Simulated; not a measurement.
**How the band gap of CdSnN2 (model structure, started from the beta NaFeO2 type, Pna2₁, No. 33, 16 atoms in the cell) moves with the method**

No measured value is used here.

```tsv
level (code)	value (eV)
LDA	0.02
PBE	0.02
PBE+SOC	0.02 (indirect)
PBEsol	0.02
PBEsol+SOC	0.02 (indirect)
r²SCAN+SOC	0.14 (direct)
HSE06	0.82
```

Computed values are for a static lattice. Levels without +SOC have no spin–orbit coupling; where heavier elements are present it shifts gaps, mostly down, and can invert bands.  All gaps are read on the k mesh of the run alone and can be too large. The 0.02 eV of the LDA, PBE and PBEsol levels, with or without SOC, is below the smearing width of 0.05 eV and can't be told from zero, so the label "indirect" means little there. HSE06: PBE has practically no gap here, and a hybrid on a coarse mesh can open a false one. Values are at the PBEsol cell. Cutoffs and k meshes differ between the levels. The program's density-functional and Hartree–Fock values are scalar-relativistic unless marked +SOC, with PAW data made under PBE.

A model structure was made by putting elements into a prototype or built by hand; it is no filed structure, need not be a known phase, and can be a saddle point held by its symmetry.

The program is an electronic-structure code.
